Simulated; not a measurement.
# A constructed model of the (110) surface of bcc Fe, ferromagnetic, a pseudomorphic layer of Os in the host's stacking (bottom of the slab: a bare face, its two planes held)

Method: PBE (plane waves to 420 eV, PAW).

Model: 7-atom slab, 12.5 Å thick at the start, 16x16x1 mesh, Fermi-Dirac 0.1 eV, dipole correction, 2 atoms held, the rest relaxed; start symmetry kept, larger cells not searched; spin-polarised, started with the Fe moments parallel and none on Os; orders that need a larger cell were not tried, no spin-orbit, no U. It is one candidate, not shown to be the stable structure of the face.

```json
{
 "work_function_of_the_top_face": "5.38 eV",
 "energy_released_by_relaxation": "0.27 eV",
 "magnetic_moment_of_the_cell": "13.80 μB",
 "cost": "very roughly 9 core-minutes"
}
```
